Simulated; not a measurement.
Starting geometry of a relaxation of a model of amorphous W$_{20}$Re$_{10}$Os$_{10}$B$_{10}$, as a machine-learned potential (CHGNet) left it. It is a model cell: composition and starting density were chosen by hand, and all elements were melted together.

```
CELL_PARAMETERS angstrom
      8.82833     0.00000     0.00000
      0.00000     8.82833     0.00000
      0.00000     0.00000     8.82833
ATOMIC_POSITIONS crystal
  W  0.22176 0.70280 0.96461
  W  0.58457 0.16497 0.69905
  W  0.62091 0.92228 0.89679
  W  0.46708 0.96200 0.51473
  W  0.26285 0.34421 0.05998
  W  0.84406 0.94129 0.34926
  W  0.81009 0.36811 0.77882
  W  0.77151 0.42538 0.44625
  W  0.51052 0.45200 0.59846
  W  0.16973 0.03985 0.06337
  W  0.00557 0.77503 0.14221
  W  0.11754 0.94733 0.54848
  W  0.48057 0.64568 0.07769
  W  0.28755 0.82420 0.28822
  W  0.99861 0.23849 0.26901
  W  0.98382 0.90859 0.85150
  W  0.95890 0.68393 0.44230
  W  0.06821 0.40348 0.52240
  W  0.49629 0.15547 0.04893
  W  0.83774 0.10278 0.05183
  Re 0.58326 0.69923 0.45255
  Re 0.52515 0.42014 0.89763
  Re 0.27078 0.19985 0.60549
  Re 0.74871 0.64915 0.90064
  Re 0.27221 0.64828 0.52900
  Re 0.06140 0.20204 0.82714
  Re 0.99972 0.46935 0.00320
  Re 0.30290 0.15176 0.31083
  Re 0.74159 0.37549 0.10410
  Re 0.18828 0.53802 0.26016
  Os 0.56994 0.91386 0.21443
  Os 0.24075 0.45826 0.77958
  Os 0.66835 0.17398 0.32952
  Os 0.46741 0.70816 0.75408
  Os 0.89095 0.15428 0.56856
  Os 0.48954 0.42036 0.27611
  Os 0.99484 0.63418 0.72968
  Os 0.32262 0.98265 0.80686
  Os 0.77028 0.86104 0.64043
  Os 0.74418 0.65075 0.21754
  B  0.93922 0.49905 0.25428
  B  0.75073 0.60747 0.63449
  B  0.20271 0.78215 0.72790
  B  0.39142 0.89979 0.04090
  B  0.48065 0.23018 0.46847
  B  0.09351 0.98809 0.29593
  B  0.77973 0.85149 0.07426
  B  0.81527 0.09249 0.79143
  B  0.35212 0.23477 0.84208
  B  0.31176 0.39386 0.43988
```

Calculation: PBE, scalar-relativistic without spin-orbit coupling (plane waves to 420 eV, PAW). Sampling: one k-point at (1/4, 1/4, 1/4); Fermi-Dirac width 0.1 eV; no spin polarisation. One k-point is coarse where levels lie close to the Fermi energy, as here: forces can move by some tenths of an eV/Å on a denser mesh. The cell may change its volume and shape.

Cut-offs for bonds: W-W 3.42 Å, W-Re 3.56 Å, W-Os 3.40 Å, W-B 3.02 Å, Re-Re 3.16 Å, Re-Os 3.32 Å, Re-B 2.76 Å, Os-Os 3.24 Å, Os-B 2.48 Å, B-B 2.02 Å.

Question: What does the relaxation do?

Answer: The energy falls by 84 meV/atom in 20 steps, and the largest force component goes from 1.36 to 0.025 eV/Å. Self-consistency was reached. The volume changes by -0.2 %, to 686.6 Å³ (the energy change holds a step of up to some meV/atom where a fresh plane-wave basis is taken at the new cell). Stress components of up to 0.0 GPa stay. Mean coordination at one set of cut-offs (metal atoms count anions alone where O, N, F or Cl are present): W 13.55 to 13.80, Re 13.00 to 13.10, Os 12.80 to 12.70, B 7.70 to 8.00.

Question: Which 6 atoms move most, and how (Å, apart from the cell's own change and a common shift)?

Answer: 
```json
[
 {"atom": "B50", "dx": "-0.77", "dy": "-0.54", "dz": "-0.64"},
 {"atom": "Os36", "dx": "-0.25", "dy": "0.02", "dz": "0.45"},
 {"atom": "B43", "dx": "0.40", "dy": "0.06", "dz": "-0.25"},
 {"atom": "B45", "dx": "0.39", "dy": "-0.05", "dz": "0.16"},
 {"atom": "Re23", "dx": "0.21", "dy": "0.26", "dz": "-0.15"},
 {"atom": "Re28", "dx": "0.19", "dy": "-0.27", "dz": "0.04"}
]
```
